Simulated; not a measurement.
**Y on the 1x1 (0001) surface of hexagonal WC (cut with top plane W), one in a 2x2 cell, started at the site 'hollow W-W-W'**

Host crystal: hexagonal WC, a metal or without a clear band gap (PBE).

Level of theory: PBE (plane waves to 420 eV, PAW).

Model: 29-atom slab, 8.4 Å thick at the start under the adsorbate (thin: gaps and levels are the slab's own), 6x6x1 mesh, Fermi-Dirac 0.1 eV, dipole correction, 12 atoms held, the rest relaxed; held to the start's symmetry, so lower structures may exist; no spin, no spin-orbit, no U, no dispersion correction. At the end it is bonded to 3 W. In PBE it is, or lies within 0.03 eV of, the lowest of the starts that converged.

```json
{
  "adsorption energy against an atom of hcp Y": "0.10 eV",
  "work_function_of_the_top_face": "2.23 eV",
  "change_of_the_work_function": "-2.67 eV",
  "change_of_the_step_from_the_bottom_to_the_top_vacuum_level_against_the_clean_slab": "-2.66 eV",
  "energy_released_by_relaxation": "1.39 eV",
  "height of the binding atom over the mean of the host atoms within 0.3 Å of the top one": "2.358 Å",
  "nearest_host_atoms_of_the_binding_atom": "W at 2.93 Å, W at 2.93 Å, W at 2.93 Å",
  "largest_move_of_a_host_atom": "0.04 Å",
  "cost": "very roughly 8 core-minutes"
}
```

A negative adsorption energy means that the adsorbate is more stable on the surface than in its reference.
